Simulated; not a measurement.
Results of PBEsol (PAW) for HoFe₂ (Fd-3m, No. 227).

Run with plane-wave cutoff 500 eV, 14×14×14 k mesh, Fermi–Dirac smearing 0.1 eV, spin-polarised start, scalar-relativistic PAW data made under PBE.

Cell (relaxed at this level):

```yaml
crystal:
  lattice:
    - [0.00000, 3.52384, 3.52384]
    - [3.52384, 0.00000, 3.52384]
    - [3.52384, 3.52384, 0.00000]
  atoms:
    - { symbol: Ho, position: [0.25000, 0.25000, 0.25000] }
    - { symbol: Ho, position: [0.00000, 0.00000, 0.00000] }
    - { symbol: Fe, position: [0.62500, 0.12500, 0.62500] }
    - { symbol: Fe, position: [0.62500, 0.62500, 0.62500] }
    - { symbol: Fe, position: [0.12500, 0.62500, 0.62500] }
    - { symbol: Fe, position: [0.62500, 0.62500, 0.12500] }
```

Task: Estimate the magnetic moment (largest site, within a sphere) that the calculation returns.

Result: 
magnetic moment (largest site, within a sphere): 3.89 μB

The run finds no gap.

Note: the magnetic order was assumed, not searched for or taken from measurement; the 4f shell is treated without U or exact exchange, so its levels and filling can be wrong; the volume lies 10 % below that of the published cell.

Moments are spin moments.

Spin–orbit coupling is not included.

It cost roughly 23 core-minutes of CPU time.
